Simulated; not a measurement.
Functionals compared on the (110) surface of zinc-blende ZnS in its 1x1 cell (cut with top plane S + Zn, bottom plane S + Zn), outermost plane spacing 1.92 Å in the ideal cut, in the program (plane waves, PAW). The structure was relaxed with PBE; the other rows are single points on it, each with its references at the same level. Cutoff 420 eV (500 eV for r2SCAN). Ionisation potential less electron affinity is the bulk band gap; PBE's edges come from a band calculation, the others move with the bulk's levels on the slab's mesh. HSE06 used the coarser mesh 4x3x1.

Set-up: 14 atoms, S7Zn7, 11.5 Å thick at the start; mesh 7x5x1; 0.025 eV smearing; dipole correction on; all atoms relaxed; symmetry of the start imposed; no spin, no spin-orbit, no U. These notes are the PBE run's.

| functional | surface energy (J/m²) | ionisation potential (eV) | electron affinity (eV) | rough cost of the single point |
|---|---|---|---|---|
| PBE | 0.42 | 6.08 | 4.06 | – |
| LDA | 0.62 | 6.27 | 4.51 | roughly 40 core-seconds |
| PBEsol | 0.52 | 6.08 | 4.20 | very roughly 40 core-seconds |
| RPBE | 0.30 | 6.01 | 3.82 | roughly 40 core-seconds |
| r2SCAN | 0.54 | 6.37 | 3.81 | about 90 core-seconds (a rough figure) |
| HSE06 | ? | ? | ? | roughly 8 core-minutes |

**Question.** What belongs in the gaps?

**Answer.** 
- HSE06, surface energy (J/m²): 0.47
- HSE06, ionisation potential (eV): 6.81
- HSE06, electron affinity (eV): 3.57

The program is a code for electronic structure.
